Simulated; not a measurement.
Take BAs in the zinc blende structure (space group F-43m, No. 216; a = 4.809 Å) as the base.

Level of theory: PBE (PAW, no SOC).

Carriers are added at fixed cell with a uniform background; the Fermi–Dirac width is that of 300 K.

One change was made to it. Results:

The gap between the host's bands shrinks by 0.01 eV to 1.20 eV; the Fermi level relative to the doped band's edge (positive inside the band; to 0.05 eV) amounts to +0.25 eV; the gap character is still indirect, Γ → a point along ⟨100⟩, about 1.1 Å⁻¹ from Γ.

Q: Which change produced these results?
(A) electrons 1.0×10^21 cm⁻³
(B) holes 5.0×10^21 cm⁻³
(C) holes 2.0×10^21 cm⁻³
(D) electrons 3.0×10^21 cm⁻³

A: A, electrons 1.0×10^21 cm⁻³. For comparison, the Fermi level from band edge in the other runs: electrons 3.0×10^21 cm⁻³ gives +0.50 eV; holes 2.0×10^21 cm⁻³ gives +0.50 eV; holes 5.0×10^21 cm⁻³ gives +0.85 eV.

Charged cell with a jellium background: band edges are those of the host's band count, energies are not comparable with the neutral cell, and many-body gap narrowing is missing. No phonon test of stability was made.
